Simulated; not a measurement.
MgO under load (space group R-3m), r2SCAN, rigid bands. Condition of this run: biaxial stress in (111) of 6 GPa (compression positive) (the target of the relaxation). Band gap 5.80 eV, N_c = 5.75e18 cm⁻³ and N_v = 1.64e20 cm⁻³ at 300 K, conductivity masses of 0.379 mₑ (electrons) and 1.89 mₑ (holes). Take k_BT = 0.02585 eV.

**Question.** What thermal injection velocity √(2k_BT/πm) limits a ballistic channel?

**Answer.** 8.74e6 cm/s for electrons and 3.91e6 cm/s for holes, a ratio of √(m_h/m_e) = 2.23, for dilute carriers.

**Question.** Find the intrinsic carrier density and the intrinsic Fermi level.

**Answer.** n_i = √(N_c N_v) exp(−E_g/2k_BT) = 3.07e19 × exp(−112.18) = 5.9e-30 cm⁻³. The level lies (k_BT/2) ln(N_v/N_c) = 43 meV from mid-gap (positive towards the conduction band). Each 0.1 eV added to the gap lowers n_i by a factor of 6.9.

**Question.** A film of it is 8 nm thick. Estimate the confinement energies in an infinite well.

**Answer.** ħ²π²/(2m t²) = 0.376 eV·nm²/(m/mₑ × t²) gives 15.5 meV for electrons and 3.11 meV for holes, so the gap would widen to about 5.82 eV. Finite barriers and nonparabolic bands lower this, and with several valleys or bands the heaviest mass along the normal sets the lowest level, not this average.

Rigid bands with the computed gap; masses take one relaxation time for all states. Spin-orbit coupling is left out. Geometry: cell and atoms relaxed with PBEsol.
